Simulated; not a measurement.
Cost and result by functional for the adsorption energy of NH3 on the 1x1 (111) surface of fcc Al, one in a 2x2 cell, started at the site 'bridge Al-Al (span 2.9 Å)', in the program (plane waves, PAW). Single points on the PBE structure, on one kind of machine; costs are rough ratios of the slab run's core time (references not counted) to the cheapest single point. r2SCAN's cost holds its higher cutoff (500 against 420 eV). Differences are taken against r2SCAN for comparison alone: no measured value is at hand, so the table doesn't rank accuracy.

Slab: 20 atoms, 7.0 Å thick at the start under the adsorbate (thin: gaps and levels are the slab's own); k 6x6x1, smearing 0.1 eV, dipole-corrected; 8 atoms held, the rest relaxed; no symmetry held; no spin, no spin-orbit, no U, no dispersion correction. At the end it is bonded to Al. In PBE it is, or lies within 0.03 eV of, the lowest of the starts that converged. These notes are the PBE run's. Adsorption energies are against NH3(g). A negative adsorption energy means that the adsorbate is more stable on the surface than in its reference.

| functional | relative cost | adsorption energy (eV) | less r2SCAN (eV) |
|---|---|---|---|
| RPBE | 1 | -0.25 | 0.28 |
| r2SCAN | 2 | -0.53 | 0.00 |
| PBE (the relaxed run's value) | – | -0.45 | 0.07 |

The values span 0.28 eV, while the single points' costs differ by a factor of roughly 2. Differences are of unrounded values.

The program is a code for electronic structure.
